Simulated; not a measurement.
All values below come from PBE-D3(BJ) (plane waves to 420 eV, PAW). Each barrier is the saddle point's height over the relaxed start (climbing-image NEB, finished by a saddle search where needed); the reaction energy runs from the adsorbed reagent to the end state with the released HCl or methane still near the surface; no vibrational corrections are included. Cells are small and meshes coarse, so shifts of a tenth of an eV or more with better settings are possible. Spin is allowed only where an open shell was expected (on metallic slabs mostly not); no spin-orbit coupling or Hubbard U; saddle order mostly unchecked; each end was relaxed from one prepared geometry.

Reference case. Substrate model: Si(100) 2x1 dimer surface, one row of 4 dimers, 5 layers, bottom layer H-capped and fixed, every top atom capped by H; cell 7.7 x 15.3 Å; one H replaced by OH; the lower dihydride is canted and the layers over it are shifted sideways by a few tenths of an Å, alike in all states. Elementary step: HfCl4 exchanges a ligand with a surface O-H group and HCl forms. Result: barrier 0.57 eV, reaction energy +0.43 eV, adsorption energy -0.97 eV.

Task: Now the reagent changes on the same surface: TMA exchanges a ligand with a surface O-H group and alkane forms. How do the barrier and the reaction energy move against the reference?

Result: The barrier decreases by 0.19 eV and the reaction energy falls by 1.56 eV, from endothermic to exothermic: barrier 0.38 eV, reaction energy -1.13 eV, adsorption energy -1.02 eV.

Task: Now the reagent changes on the same surface: ZrCl4 exchanges a ligand with a surface O-H group and HCl forms. How do the barrier and the reaction energy move against the reference?

Result: The barrier stays essentially unchanged and the reaction energy stays essentially unchanged: barrier 0.55 eV, reaction energy +0.43 eV, adsorption energy -0.98 eV.

Here TMA is trimethylaluminium monomer, Al(CH3)3.
